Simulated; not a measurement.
CsCl (Fm-3m, No. 225, 2 atoms in the cell; start COD 9008620; the formula has other measured phases), treated with G0W0@PBEsol+SOC (hard PAW, contour deformation, complete-basis limit, spin–orbit shift from PBEsol).

Run with largest k mesh 6×6×6 (not extrapolated in the mesh).

Cell (measured lattice):

CsCl is modelled in the cubic space group Fm-3m (No. 225), the rock salt structure, Pearson symbol cF8. Lattice parameters: a = b = c = 7.020 Å, α = β = γ = 90.00°. Cs on 4a has 6 Cl at 3.510 Å (octahedral). Cl on 4b is surrounded by 6 Cs at 3.510 Å (octahedral). (Neighbours: up to the widest gap in distance over summed covalent radii, below 1.35, at either atom; cation-cation and far metal-metal contacts left out.)
(The calculation used a cell of 2 atoms; values per cell refer to that cell.)

Question: Estimate the band gap that the calculation returns.

Answer: 
* **band gap**: 7.54 eV

Note: spin–orbit coupling enters as the shift of the gap found with a semilocal functional; cell and atoms aren't relaxed at this level.

Static lattice: no zero-point or thermal effects.

The result took around 60 core-minutes (rough).
